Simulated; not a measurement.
Functionals compared on the (110) surface of zinc-blende GaAs in its 1x1 cell (cut with top plane As + Ga, bottom plane As + Ga), outermost plane spacing 2.03 Å in the ideal cut, in the program (plane waves, PAW). The structure was relaxed with PBE; the other rows are single points on it, each with its references at the same level. Cutoff 420 eV (500 eV for r2SCAN). HSE06 used the coarser mesh 4x3x1.

Model: 14-atom slab, As7Ga7, 12.2 Å thick at the start, 6x5x1 mesh, Fermi-Dirac 0.025 eV, dipole correction, all atoms relaxed; start symmetry kept, larger cells not searched; no spin, no spin-orbit, no U. These notes are the PBE run's.

| functional | surface energy (J/m²) | rough cost of the single point |
|---|---|---|
| PBE | 0.56 | – |
| LDA | ? | very roughly 2.4 core-minutes |
| PBEsol | 0.68 | about 2.4 core-minutes (a rough figure) |
| RPBE | 0.45 | roughly 2.7 core-minutes |
| r2SCAN | 0.71 | very roughly 5 core-minutes |
| HSE06 | 0.65 | very roughly 26 core-minutes |

Question: Complete the blanks.

Answer: 
- LDA, surface energy (J/m²): 0.78

The program is a code for electronic structure.
